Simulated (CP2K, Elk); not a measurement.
An Elk input for a self-consistent single point of ZnCu2GeS4 (I-4, 8 atoms in the cell) (DFT, PBEsol, all-electron FP-LAPW, Elk's shipped species files, default APW+lo basis):

```
tasks
  0

xctype
  22

rgkmax
  7.0

stype
  0

swidth
  0.00367493

scale
  12.44795421

avec
   -0.4078222506    0.4078222506    0.8169222875
    0.4078222506   -0.4078222506    0.8169222875
    0.4078222506    0.4078222506   -0.8169222875

sppath
  './'

atoms
  4   : nspecies
  'Cu.in'   : spfname
  2   : natoms; atposl, bfcmt below
  0.0000000000  0.0000000000  0.0000000000    0.0 0.0 0.0
  0.7500000000  0.2500000000  0.5000000000    0.0 0.0 0.0
  'Zn.in'   : spfname
  1   : natoms; atposl, bfcmt below
  0.2500000000  0.7500000000  0.5000000000    0.0 0.0 0.0
  'Ge.in'   : spfname
  1   : natoms; atposl, bfcmt below
  0.5000000000  0.5000000000  0.0000000000    0.0 0.0 0.0
  'S.in'   : spfname
  4   : natoms; atposl, bfcmt below
  0.6290000000  0.6280000000  0.5130000000    0.0 0.0 0.0
  0.1150000000  0.1160000000  0.4870000000    0.0 0.0 0.0
  0.3720000000  0.8850000000  0.0010000000    0.0 0.0 0.0
  0.8840000000  0.3710000000  0.9990000000    0.0 0.0 0.0

ngridk
  4 4 4
```

Problem. Give the CP2K input for the same structure, mesh, smearing and functional.

Solution. This is the input that was run; spellings and numerical settings could be chosen otherwise.

```
&GLOBAL
  PROJECT bulk
  RUN_TYPE ENERGY_FORCE
  PRINT_LEVEL MEDIUM
&END GLOBAL
&FORCE_EVAL
  METHOD Quickstep
  STRESS_TENSOR ANALYTICAL
  &DFT
    BASIS_SET_FILE_NAME BASIS_MOLOPT
    POTENTIAL_FILE_NAME GTH_POTENTIALS
    &QS
      METHOD GPW
      EPS_DEFAULT 1E-11
    &END QS
    &MGRID
      CUTOFF 600
      REL_CUTOFF 60
      NGRIDS 5
    &END MGRID
    &SCF
      SCF_GUESS ATOMIC
      EPS_SCF 1E-6
      MAX_SCF 100
      ADDED_MOS 11
      &DIAGONALIZATION
        ALGORITHM STANDARD
      &END DIAGONALIZATION
      &MIXING
        METHOD BROYDEN_MIXING
        ALPHA 0.3
        NBUFFER 8
      &END MIXING
      &SMEAR ON
        METHOD GAUSSIAN
        SIGMA [eV] 0.1
      &END SMEAR
    &END SCF
    &KPOINTS
      SCHEME MONKHORST-PACK 4 4 4
      GAMMA_CENTERED T
    &END KPOINTS
    &XC
      &XC_FUNCTIONAL
        &PBE
          PARAMETRIZATION PBESOL
        &END PBE
      &END XC_FUNCTIONAL
    &END XC
    &PRINT
      &MO
        EIGENVALUES T
        OCCUPATION_NUMBERS T
        NDIGITS 8
        FILENAME mo
        &EACH
          QS_SCF 0
        &END EACH
        ADD_LAST NUMERIC
      &END MO
      &MULLIKEN ON
      &END MULLIKEN
    &END PRINT
  &END DFT
  &SUBSYS
    &CELL
      ABC 6.58717400 6.58717312 6.58717407
      ALPHA_BETA_GAMMA 131.86378437 131.86379167 70.44424400
      PERIODIC XYZ
    &END CELL
    &COORD
      SCALED
      Cu       0.00000000     0.00000000     0.00000000
      Cu       0.75000000     0.25000000     0.50000000
      Zn       0.25000000     0.75000000     0.50000000
      Ge       0.50000000     0.50000000     0.00000000
      S        0.62900000     0.62800000     0.51300000
      S        0.11500000     0.11600000     0.48700000
      S        0.37200000     0.88500000     0.00100000
      S        0.88400000     0.37100000     0.99900000
    &END COORD
    &KIND Cu
      BASIS_SET DZVP-MOLOPT-SR-GTH-q11
      POTENTIAL GTH-PBE-q11
    &END KIND
    &KIND Zn
      BASIS_SET DZVP-MOLOPT-SR-GTH-q12
      POTENTIAL GTH-PBE-q12
    &END KIND
    &KIND Ge
      BASIS_SET DZVP-MOLOPT-SR-GTH-q4
      POTENTIAL GTH-PBE-q4
    &END KIND
    &KIND S
      BASIS_SET DZVP-MOLOPT-SR-GTH-q6
      POTENTIAL GTH-PBE-q6
    &END KIND
  &END SUBSYS
  &PRINT
    &FORCES ON
    &END FORCES
    &STRESS_TENSOR ON
    &END STRESS_TENSOR
  &END PRINT
&END FORCE_EVAL
```

Basis settings and potentials, where a program has them, do not carry over. This input uses DFT PBEsol, GPW, DZVP-MOLOPT-SR-GTH basis, GTH-PBE potentials (GTH_POTENTIALS).

The starting cell was generated: these elements placed on a structure prototype, without a prior relaxation; it need not be a known phase or ordering of this composition. Its lattice was rescaled by a random factor within 2.5 % of one.
